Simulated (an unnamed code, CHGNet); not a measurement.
## PbSe (Cmcm, No. 63, 4 atoms in the cell; start mp-1063670; high-pressure phase): properties by level of theory

```json
[
 {"level (code)": "CHGNet-r²SCAN", "volume per atom (Å³/atom)": "30.34", "formation enthalpy (eV/atom)": "-0.666"},
 {"level (code)": "PBE (unnamed code)", "volume per atom (Å³/atom)": "30.19", "formation enthalpy (eV/atom)": "…"},
 {"level (code)": "PBEsol (unnamed code)", "volume per atom (Å³/atom)": "27.62", "formation enthalpy (eV/atom)": "-0.488"},
 {"level (code)": "r²SCAN (unnamed code)", "volume per atom (Å³/atom)": "…", "formation enthalpy (eV/atom)": "-0.637"},
 {"level (code)": "r²SCAN-D4 (unnamed code)", "volume per atom (Å³/atom)": "28.82", "formation enthalpy (eV/atom)": "-0.641"},
 {"level (code)": "r²SCAN+rVV10 (unnamed code)", "volume per atom (Å³/atom)": "28.41", "formation enthalpy (eV/atom)": "-0.634"}
]
```

Question: Fill in the missing entries.

Answer: 
- PBE (unnamed code), formation enthalpy (eV/atom): -0.515
- r²SCAN (unnamed code), volume per atom (Å³/atom): 29.41

Caveats: the cell has another shape than the first-principles one, perhaps another minimum in the same group (CHGNet-r²SCAN); the relaxation could not lower the start's symmetry, so the cell can be a saddle point above a distorted one (CHGNet-r²SCAN, PBE, PBEsol, r²SCAN, r²SCAN-D4, r²SCAN+rVV10). The unnamed code's density-functional and Hartree–Fock values are scalar-relativistic unless marked +SOC, with PAW data made under PBE.

Computed values are for the static lattice, relaxed to zero pressure and not at the pressures where this phase is stable.

A start named mp-… is a Materials Project structure, which need not be a measured phase.
